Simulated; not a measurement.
A structure of (BaTiO3)4/(SrVO3)4 cubic perovskite (001) superlattice on BaTiO3 (BaTiO3 held in this type, which need not be the stable form; untilted, as the cell's symmetry holds it, where a distortion can lie lower) off equilibrium:

```xyz
40
Lattice="4.0193 0.0000 0.0000 0.0000 4.0193 0.0000 0.0000 0.0000 31.0042" Properties=species:S:1:pos:R:3 pbc="T T T"
Ba     0.0000     0.0000     0.0000
O      2.0096     2.0096     0.0000
Ti     2.0096     2.0096     2.0097
O      2.0096     0.0000     2.0097
O      0.0000     2.0096     2.0097
Ba     0.0000     0.0000     4.0193
O      2.0096     2.0096     4.0193
Ti     2.0096     2.0096     6.0289
O      2.0096     0.0000     6.0289
O      0.0000     2.0096     6.0289
Ba     0.0000     0.0000     8.0386
O      2.0096     2.0096     8.0386
Ti     2.0096     2.0096    10.0482
O      2.0096     0.0000    10.0482
O      0.0000     2.0096    10.0482
Ba     0.0000     0.0000    12.0579
O      2.0096     2.0096    12.0579
Ti     2.0096     2.0096    14.0675
O      2.0096     0.0000    14.0675
O      0.0000     2.0096    14.0675
Sr     0.0000     0.0000    16.0053
O      2.0096     2.0096    16.0053
V      2.0096     2.0096    17.8712
O      2.0096     0.0000    17.8712
O      0.0000     2.0096    17.8712
Sr     0.0000     0.0000    19.7370
O      2.0096     2.0096    19.7370
V      2.0096     2.0096    21.6029
O      2.0096     0.0000    21.6029
O      0.0000     2.0096    21.6029
Sr     0.0000     0.0000    23.4688
O      2.0096     2.0096    23.4688
V      2.0096     2.0096    25.3347
O      2.0096     0.0000    25.3347
O      0.0000     2.0096    25.3347
Sr     0.0000     0.0000    27.2006
O      2.0096     2.0096    27.2006
V      2.0096     2.0096    29.0665
O      2.0096     0.0000    29.0665
O      0.0000     2.0096    29.0665
```

The numbers are results of PBE (plane waves to 420 eV, PAW), not measurements. Scalar-relativistic, without spin–orbit coupling; the runs are not spin-polarised. Its k-point mesh 9×9×2, Fermi–Dirac width 0.05 eV.

### Question
What forces act on the atoms (eV/Å, in the order given), and what is the pressure?

### Answer
```csv
atom,Fx,Fy,Fz
Ba1,0.000,0.000,0.295
O2,0.000,0.000,-0.083
Ti3,0.000,0.000,0.246
O4,0.000,0.000,-0.070
O5,0.000,0.000,-0.070
Ba6,0.000,0.000,0.043
O7,0.000,0.000,-0.060
Ti8,0.000,0.000,0.026
O9,0.000,0.000,-0.011
O10,0.000,0.000,-0.011
Ba11,0.000,0.000,0.001
O12,0.000,0.000,-0.015
Ti13,0.000,0.000,0.011
O14,0.000,0.000,0.010
O15,0.000,0.000,0.010
Ba16,0.000,0.000,-0.082
O17,0.000,0.000,-0.049
Ti18,0.000,0.000,-0.610
O19,0.000,0.000,0.333
O20,0.000,0.000,0.333
Sr21,0.000,0.000,-0.232
O22,0.000,0.000,-0.038
V23,0.000,0.000,0.087
O24,0.000,0.000,0.026
O25,0.000,0.000,0.026
Sr26,0.000,0.000,-0.018
O27,0.000,0.000,-0.059
V28,0.000,0.000,-0.027
O29,0.000,0.000,-0.004
O30,0.000,0.000,-0.004
Sr31,0.000,0.000,0.002
O32,0.000,0.000,0.003
V33,0.000,0.000,0.048
O34,0.000,0.000,-0.002
O35,0.000,0.000,-0.002
Sr36,0.000,0.000,0.045
O37,0.000,0.000,0.146
V38,0.000,0.000,0.360
O39,0.000,0.000,-0.302
O40,0.000,0.000,-0.302
```

Pressure: -3.15 GPa.
